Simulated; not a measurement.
Starting geometry of a relaxation of a model of amorphous In10Ga10Zn5O35, as a machine-learned potential (CHGNet) left it. It is a model cell: composition and starting density were chosen by hand, and all elements were melted together.

```
CELL_PARAMETERS angstrom
      9.14361     0.00000     0.00000
      0.00000     9.14361     0.00000
      0.00000     0.00000     9.14361
ATOMIC_POSITIONS crystal
  In 0.92042 0.13639 0.14722
  In 0.43777 0.57940 0.70251
  In 0.20093 0.17760 0.89289
  In 0.18133 0.89985 0.16790
  In 0.69651 0.68860 0.94006
  In 0.10493 0.83280 0.82175
  In 0.24816 0.32438 0.23244
  In 0.09193 0.02717 0.50526
  In 0.20319 0.67107 0.42534
  In 0.55016 0.30504 0.94153
  Ga 0.88674 0.46192 0.32527
  Ga 0.44637 0.94444 0.77547
  Ga 0.33450 0.61687 0.05503
  Ga 0.12056 0.37076 0.60640
  Ga 0.49368 0.89613 0.43335
  Ga 0.04183 0.48434 0.98902
  Ga 0.50902 0.23262 0.62132
  Ga 0.82116 0.77569 0.28740
  Ga 0.77303 0.83725 0.63465
  Ga 0.59301 0.22275 0.29429
  Zn 0.55174 0.96524 0.08854
  Zn 0.80194 0.08037 0.84200
  Zn 0.52733 0.54310 0.35164
  Zn 0.81632 0.22316 0.55158
  Zn 0.86038 0.53490 0.70140
  O  0.73310 0.83462 0.10933
  O  0.48213 0.03142 0.59355
  O  0.39723 0.34001 0.75281
  O  0.97408 0.95291 0.28575
  O  0.47797 0.31735 0.16018
  O  0.38488 0.81167 0.10964
  O  0.66947 0.63433 0.69910
  O  0.52507 0.33921 0.45242
  O  0.72304 0.57223 0.27685
  O  0.79375 0.24367 0.33189
  O  0.20061 0.01880 0.71585
  O  0.70517 0.84614 0.44463
  O  0.17617 0.13096 0.12688
  O  0.98916 0.65326 0.33205
  O  0.99087 0.02088 0.93875
  O  0.88598 0.03277 0.61731
  O  0.21776 0.54555 0.61202
  O  0.50746 0.55186 0.94940
  O  0.42966 0.08558 0.92444
  O  0.05606 0.32879 0.79500
  O  0.12378 0.69487 0.01639
  O  0.34294 0.77166 0.79273
  O  0.86088 0.52827 0.91878
  O  0.71536 0.15503 0.03585
  O  0.00079 0.37462 0.17328
  O  0.66219 0.90198 0.80503
  O  0.51768 0.03557 0.28939
  O  0.23712 0.42572 0.00753
  O  0.68651 0.24706 0.73057
  O  0.44456 0.69937 0.48309
  O  0.31721 0.54862 0.26169
  O  0.92288 0.41706 0.53256
  O  0.25145 0.89740 0.39748
  O  0.17344 0.24429 0.45389
  O  0.95028 0.74162 0.68125
```

These are PBE, scalar-relativistic without spin-orbit coupling (plane waves to 420 eV, PAW) values and carry that method's errors. Sampling: the zone centre alone; Fermi-Dirac width 0.02 eV; no spin polarisation. The cell may change its volume, not its shape.

Bonds are counted up to In-In 3.12 Å, In-Ga 2.90 Å, In-Zn 2.90 Å, In-O 2.60 Å, Ga-Ga 2.68 Å, Ga-Zn 2.68 Å, Ga-O 2.38 Å, Zn-Zn 2.68 Å, Zn-O 2.26 Å, O-O 1.58 Å. Two cations that share two anions don't count as bonded, nor two that share one unless they lie closer than In-In 3.04 Å, In-Ga 2.82 Å, In-Zn 2.82 Å, Ga-Ga 2.61 Å, Ga-Zn 2.61 Å, Zn-Zn 2.61 Å.

Q: What does the relaxation do?

A: The energy falls by 2 meV/atom in 10 steps, and the largest force component goes from 0.29 to 0.014 eV/Å. The run converged. The volume changes by -0.8 %, to 758.6 Å³ (the energy change holds a step of up to some meV/atom where a fresh plane-wave basis is taken at the new cell). Stress components of up to 2.1 GPa stay. Mean coordination at one set of cut-offs (metal atoms count anions alone where O, N, F or Cl are present): In 5.50 to 5.50, Ga 4.60 to 4.60, Zn 4.20 to 4.20, O 3.49 to 3.49.

Q: How do the atoms move (Å, apart from the cell's own change and a common shift)?

A: 
```tsv
atom	dx	dy	dz
Ga16	-0.02	0.17	0.21
O45	-0.05	-0.20	-0.14
O47	0.00	-0.05	0.12
O36	0.09	-0.08	0.01
Ga12	-0.11	0.01	-0.02
O46	0.01	0.07	0.07
O53	-0.06	0.04	-0.06
O31	0.02	0.00	0.07
Ga11	-0.05	0.00	0.04
O50	-0.01	0.04	0.05
O40	0.03	-0.05	0.01
Zn25	0.04	-0.03	0.01
Ga20	0.02	0.00	-0.05
O48	0.04	0.03	0.00
O52	-0.03	0.01	-0.04
O28	0.02	0.02	-0.04
O59	0.04	-0.02	-0.03
O38	-0.03	0.04	0.01
In4	-0.01	0.05	0.02
Ga14	0.04	-0.02	-0.02
O44	-0.04	0.00	0.01
In3	-0.04	-0.01	-0.01
Zn22	0.02	-0.04	-0.01
Zn24	0.02	0.01	0.04
In6	-0.02	-0.03	0.02
O33	0.02	0.00	-0.03
Ga13	0.02	0.02	-0.02
In7	0.03	0.00	-0.01
O32	0.02	-0.03	-0.01
In10	0.02	-0.01	-0.03
O60	0.01	0.00	-0.03
O30	0.00	0.01	-0.03
In8	0.02	0.02	0.02
Ga17	0.01	0.00	-0.03
O51	-0.03	-0.01	0.00
O34	-0.02	0.02	-0.01
Zn21	0.01	0.00	-0.03
O58	-0.02	0.00	0.02
In1	-0.01	0.02	0.02
Ga18	0.02	0.02	-0.01
O27	0.02	-0.01	-0.02
In5	-0.01	0.01	-0.02
O43	0.02	-0.01	0.01
Ga15	-0.01	0.00	-0.02
Ga19	-0.02	-0.02	0.00
O29	-0.01	0.00	-0.02
O35	0.01	-0.01	0.02
O37	0.00	0.02	-0.01
O55	-0.01	0.01	0.02
Zn23	0.00	0.02	0.00
O42	-0.01	0.01	0.01
O39	0.00	-0.01	0.02
O54	0.00	-0.01	0.01
O57	0.02	-0.01	0.00
O49	0.01	0.01	-0.01
O41	0.01	0.00	-0.01
O26	0.00	-0.01	-0.01
O56	0.00	-0.01	-0.01
In9	0.00	0.00	0.00
In2	0.00	0.00	0.00
```
